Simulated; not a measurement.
## A computed series for Hf3N4: response to strain

Consider Hf3N4 (space group I-43d, No. 220).

```xyz
14
Lattice="-3.3256 3.3256 3.3256 3.3256 -3.3256 3.3256 3.3256 3.3256 -3.3256" Properties=species:S:1:pos:R:3 pbc="T T T"
Hf    -1.6628     2.4942     3.3256
Hf     0.8314     3.3256     1.6628
Hf     1.6628     0.8314     3.3256
Hf     2.4942     3.3256    -1.6628
Hf     3.3256    -1.6628     2.4942
Hf     3.3256     1.6628     0.8314
N      0.4637     3.7893    -0.4637
N      2.1265     1.1990    -1.1990
N      2.8618     2.8618     2.8618
N      1.1990    -1.1990     2.1265
N      3.7893    -0.4637     0.4637
N     -1.1990     2.1265     1.1990
N     -0.4637     0.4637     3.7893
N      1.1990     1.1990     1.1990
```

Cartesian axes are those of the cell as printed.

Strains are applied to the cell and any free atomic positions relax.

Computed with an electronic-structure code, PBEsol, PAW, cutoff 420 eV, spin-orbit coupling left out.

```json
[
 {"case": "base", "band gap": "1.02 eV", "pressure": "-0.01 GPa", "volume per atom": "10.51 Å³"},
 {"case": "isotropic strain −3.08 %", "band gap": "1.13 eV", "pressure": "30.79 GPa", "volume per atom": "9.57 Å³"},
 {"case": "uniaxial strain ε_xx = +1.44 %", "band gap": "0.93 eV", "pressure": "-3.36 GPa", "volume per atom": "10.66 Å³"},
 {"case": "tensor shear ε_xy = +1.88 %", "band gap": "1.01 eV", "pressure": "0.66 GPa", "volume per atom": "10.50 Å³"}
]
```

With Hf present, leaving out spin-orbit coupling can change the band edges. Whether these cells are dynamically stable was not tested.
